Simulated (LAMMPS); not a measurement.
Symmetric tilt boundaries about [11-2] in Cu (fcc) at 0 K, each the lowest of many starting structures. The boundary planes are (5 -1 2) at a rotation of 102°, (13 -5 4) at 123° and (7 1 4) at 63°.

Computed with classical force field (static), pair style eam, the elements' _smf7.eam files (smf7); code LAMMPS.

Order these cases (rotation (°): 102; 123; 63) by energy, lowest first.

102 (0.701 J/m²), 123 (0.766 J/m²), 63 (0.864 J/m²)
